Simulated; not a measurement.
# Refining one setting for SnO2 (Imma, 12 atoms in the cell)

```xyz
12
Lattice="-3.1735 3.3353 3.3348 3.1735 -3.3353 3.3348 3.1735 3.3353 -3.3348" Properties=species:S:1:pos:R:3 pbc="T T T"
Sn     0.0000     5.0029     1.6434
Sn     3.1735    -1.6676     1.6914
Sn     1.5868     1.6676     1.6674
Sn    -1.5868     1.6676     1.6674
O      1.6040     1.6676    -0.3768
O      1.5695     1.6676     3.7116
O      4.7430     1.6676    -0.3768
O     -1.5695     1.6676     3.7116
O      3.1735     2.9584     1.6945
O      0.0000     0.3768     1.6403
O      3.1735     0.3768     1.6945
O      0.0000     2.9584     1.6403
```

Method of the run: HSE06, default PAW files made with PBE (plane waves).

The starting cell comes from a database of computed structures (which also holds hypothetical and non-ambient phases and stackings), without a prior relaxation at this level. Its lattice was rescaled by a random factor within 2.5 % of one. In the base run, with a pressure of about 5 GPa the cell is away from its equilibrium volume at this level. The program's pressure includes its estimate of the finite-basis (Pulay) stress. The half-shifted meshes leave out Γ, and the gap on the mesh still falls from run 3 to run 4, so none of the gaps below is converged in the mesh, not even the last.

Held fixed: basis.ecutwfc = 420 eV; kpoints.mp_grid.shift = 0.5 0.5 0.5; hamiltonian.xc = hse06; hamiltonian.pseudopotentials = {kind: paw} (the program's default PAW files); scf.occupations.method = gaussian; scf.occupations.width = 0.05 eV.

The k-mesh (kpoints.mp_grid.grid) was refined from run 1 to run 4, over 1 1 1, 2 2 2, 3 3 3, 4 4 4; energies are per atom, relative to the last run.

```tsv
run	ΔF (meV/atom)	pressure (GPa)	largest force (eV/Å)	gap on the mesh (eV)	k-points	iterations
1	-284.5	2.71	1.845	8.130	1	14
2	-5.1	4.91	0.187	5.805	4	14
3	-0.13	4.84	0.135	4.594	8	14
4	0.00	4.82	0.133	4.045	17	13
```

Keys are those of the program.
